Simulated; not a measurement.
The reference is Mg2Ge in the anti-fluorite structure (space group Fm-3m, No. 225; a = 6.421 Å).

Structures relaxed with Kohn–Sham DFT with the PBE functional, run with PAW and 420 eV plane waves, no spin-orbit coupling.

Base:

Simulated powder pattern, Cu Kα1, λ = 1.54056 Å (kinematic, ideal powder, no thermal factors, no anomalous dispersion; the 14 strongest lines at most, above 2 %, up to 2θ = 90°):

| 2θ (°) | I/Imax (%) | hkl |
|---|---|---|
| 23.98 | 89 | (111) |
| 27.76 | 4.5 | (200) |
| 39.67 | 100 | (220) |
| 46.89 | 44 | (311) |
| 57.35 | 17 | (400) |
| 63.05 | 18 | (331) |
| 71.98 | 32 | (422) |
| 77.12 | 13 | (333) |
| 85.47 | 9.9 | (440) |

Modification: every lattice vector is shortened by 0.50 %, atoms relaxed at fixed cell.

After the change:

Simulated powder pattern, Cu Kα1, λ = 1.54056 Å (kinematic, ideal powder, no thermal factors, no anomalous dispersion; the 14 strongest lines at most, above 2 %, up to 2θ = 90°):

| 2θ (°) | I/Imax (%) | hkl |
|---|---|---|
| 24.11 | 90 | (111) |
| 27.91 | 4.5 | (200) |
| 39.88 | 100 | (220) |
| 47.14 | 44 | (311) |
| 57.66 | 16 | (400) |
| 63.41 | 18 | (331) |
| 72.40 | 32 | (422) |
| 77.58 | 13 | (511) |
| 86.00 | 9.9 | (440) |

The indices refer to the base's conventional cell; one index is shown for lines that coincide.

The cells carry an imposed strain or load. Whether these cells are dynamically stable was not tested.
